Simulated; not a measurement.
**Worked sum: formation energy of the neutral W_V in VO2 (rutile, P4₂/mnm)**

Consider the formation energy of the neutral W_V in VO2 (rutile, P4₂/mnm). Reaction: 24 VO2 (rutile) + W (bcc) → cell A + V (bcc).

A: a supercell of 72 sites of VO2 (rutile, P4₂/mnm) with W on a V site (6 O at 1.91–1.95 Å); partly filled levels (a metallic host or states in the gap) with PBE; an odd number of electrons; spin state with PBE: parallel moments, net moment 25.0 μB a cell.

Method: PAW, neutral cells at 0 K with nuclei at rest, on structures from PBE. The program runs with its PAW set soft_1. Other levels take these structures. The lattices are those relaxed with PBE, so at other levels the solids can be strained, which adds to the spread. Larger cells are relaxed from a start prepared with the learned potential CHGNet, on a coarser mesh till forces fall under 0.03 eV/Å, which some starts already meet. A dispersion term (D3(BJ), or D4 for r2SCAN) was computed beside these levels and is taken off wherever the name lacks it. Space groups of crystals are read within 0.01 Å. The runs are scalar-relativistic, without spin-orbit coupling. No Hubbard U is applied. No search over spin orders was made beyond those shown. Mesh and cell size may move defect energies by 0.1 eV or more. The value holds for the reservoirs listed; other chemical potentials shift it. The VO2 host was run with parallel moments on V too, though real rutile VO2 is a paramagnetic metal; another order may lie lower. Rutile is the high-temperature phase of VO2, kept here at 0 K; the monoclinic phase is the stable one at low temperature. Cell A has symmetry Cmmm within 0.02 Å and got no random move, so less symmetric positions, which may lie lower, weren't tried.

Total energies of the cells in eV, at zero smearing width. They compare only within one column; the weights balance every element.

```csv
cell,atoms,weight,r2SCAN,r2SCAN+D4
A: VO2:W_V,72,+1,-104846.22509,-104852.53918
V (bcc),1,+1,-2917.04848,-2917.15702
VO2 (rutile),72,−1,-97365.11470,-97371.34889
W (bcc),1,−1,-10398.25452,-10398.47031
```

r2SCAN: (-104846.22509) + (-2917.04848) − (-97365.11470) − (-10398.25452) = 0.096 eV.

r2SCAN+D4: (-104852.53918) + (-2917.15702) − (-97371.34889) − (-10398.47031) = 0.123 eV.
